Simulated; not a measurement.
Polar-o ZrO2 (model structure) was calculated with PBE-D3(BJ) (PAW).

Numerical settings: plane-wave cutoff 500 eV, 6×6×6 k mesh, gaussian smearing 0.02 eV, scalar-relativistic PAW data made under PBE.

Cell (relaxed at this level):

```cif
data_O8Zr4
_chemical_formula_sum 'Zr4 O8'
_space_group_name_H-M_alt 'P 1'
_space_group_IT_number 1
_cell_length_a 5.07007
_cell_length_b 5.09450
_cell_length_c 5.28582
_cell_angle_alpha 90.000
_cell_angle_beta 90.000
_cell_angle_gamma 90.000
loop_
_space_group_symop_operation_xyz
  'x, y, z'
loop_
_atom_site_label
_atom_site_type_symbol
_atom_site_fract_x
_atom_site_fract_y
_atom_site_fract_z
_atom_site_occupancy
Zr1 Zr 0.26681 0.24756 0.03106 1
Zr2 Zr 0.73319 0.74756 0.96894 1
Zr3 Zr 0.73319 0.24756 0.53106 1
Zr4 Zr 0.26681 0.74756 0.46894 1
O1 O 0.06937 0.10876 0.36730 1
O2 O 0.93063 0.60876 0.63270 1
O3 O 0.93063 0.10876 0.86730 1
O4 O 0.06937 0.60876 0.13270 1
O5 O 0.53794 0.99969 0.23066 1
O6 O 0.46206 0.49969 0.76934 1
O7 O 0.46206 0.99969 0.73066 1
O8 O 0.53794 0.49969 0.26934 1
```

**Question.** Give the computed band gap.

**Answer.** 
band gap: 3.88 eV (on the SCF k mesh)

Spin–orbit coupling is not included.

The computed numbers hold no vibrational or temperature effects.

A model structure was made by putting elements into a prototype or built by hand; here it ended with the formula and space group of a phase in our tables.
